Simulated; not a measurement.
The reference is ZrN in the rock salt structure (space group Fm-3m, No. 225; a = 4.596 Å; relaxed with 0.1 eV smearing). Axes: x, y, z lie along the cube axes.

Calculations: PBE (PAW; 420 eV plane waves; no SOC), earlier PAW set.

A first run, uniaxial strain ε_yy = +2.16 %, gives secant values C11 ≈ 460 GPa and C12 ≈ 100 GPa from its stress. A second run applies isotropic strain +2.01 %.

Question: What does linear elasticity predict for the bulk modulus −ΔP/(ΔV/V₀) in the second run, and what does the run give?

Answer: Linear elasticity: (C11 + 2 C12)/3 = 220 GPa. The run gives 210 GPa; any difference comes from nonlinear terms at these strains and numerical noise.

No phonon test of stability was made. All final runs are without spin polarisation.
